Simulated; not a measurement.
BaF2 (Pnma, No. 62, 12 atoms in the cell; start mp-555585; a measured phase of this formula has another space group) was calculated with r²SCAN+rVV10 (PAW).

Numerical settings: plane-wave cutoff 560 eV, 6×8×4 k mesh (along the axes of the cell as run), Fermi–Dirac smearing 0.01 eV, scalar-relativistic PAW data made under PBE.

Cell (relaxed at this level):

```
BaF2
1.0
    6.63272     0.00000     0.00000
    0.00000     4.01470     0.00000
    0.00000     0.00000     7.89848
Ba F
4 8
Direct
  0.24950   0.75000   0.11739
  0.75050   0.25000   0.88261
  0.25050   0.25000   0.61739
  0.74950   0.75000   0.38261
  0.03219   0.25000   0.32830
  0.96781   0.75000   0.67170
  0.46781   0.75000   0.82830
  0.53219   0.25000   0.17170
  0.64290   0.25000   0.56826
  0.35710   0.75000   0.43174
  0.85710   0.75000   0.06826
  0.14290   0.25000   0.93174
```

Q: Give the computed band gap.

A: 
band gap: 7.72 eV (on the SCF k mesh)

Note: the relaxation could not lower the start's symmetry, so the cell can be a saddle point above a distorted one.

Spin–orbit coupling is not included.

The computed numbers hold no vibrational or temperature effects.

A start named mp-… is a Materials Project structure, which need not be a measured phase.
